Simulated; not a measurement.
Defect migration in chalcopyrite CuInS2: Cu vacancy, charge state -1. Computed with PBE, PAW (plane waves to 420 eV).

64-site cell at the relaxed PBE lattice, one k-point at (0.250, 0.250, 0.250), smearing 0.05 eV, spin-restricted, no finite-size correction. No zero-point or tunnelling terms. PBE gaps are too small, and in this host the defect's levels may merge with the bands. The charge state is imposed; whether it is stable for some Fermi level was not computed. Forms of the defect that were not tried may lie lower.

Barriers: single points on a 2×2×2 k-point mesh shifted by half a step at the bands' geometries.

The step: a nearby Cu atom hops onto the vacant site; the atom moves 3.93 Å along (-0.50, 0.00, 0.25) of the unit cell; the moving atom starts with neighbours S at 2.30, S at 2.33, S at 2.34, S at 2.35 Å and ends with S at 2.30, S at 2.33, S at 2.34, S at 2.35 Å.

Question: Predict the migration barrier of this step from PBE, PAW.

Answer: 1.13 eV, the same both ways. At the saddle the moving atom has neighbours In at 2.82; S at 2.20, S at 2.36, S at 2.39 Å. The program found a first-order saddle point.
